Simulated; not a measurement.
The parent structure is NbN in the rock salt structure (space group Fm-3m, No. 225; relaxed with 0.1 eV smearing).

```
CELL_PARAMETERS angstrom
      0.00000     2.20594     2.20594
      2.20594     0.00000     2.20594
      2.20594     2.20594     0.00000
ATOMIC_POSITIONS crystal
  N  0.00000 0.00000 0.00000
  Nb 0.50000 0.50000 0.50000
```

Cartesian axes are those of the cell as printed.

The values are results of an electronic-structure code, r2SCAN, PAW, cutoff 500 eV, no spin-orbit coupling, not measurements.

Perturbation: uniaxial strain ε_xx = −2.21 %, all other strain components held at zero; the atoms relax in the strained cell.

Stress of the strained cell less that of the base (GPa, compression positive):
```
   17.3     0.0     0.0
    0.0     3.3     0.0
    0.0     0.0     3.3
```

**Question.** Which secant stiffness values (nonlinear terms included at this strain) does this give?

**Answer.** With tension counted positive, σ_ii/ε with ε = -0.0221: C11 ≈ 780 GPa, C12 ≈ 150 GPa and C13 ≈ 150 GPa.

As a check, the harmonic strain energy ½ V₀ σ:ε is 13 meV/atom; the computed energy rise is 12 meV/atom.

Relaxations keep the symmetry of their start, so a distortion to a lower symmetry or another phase is not found.
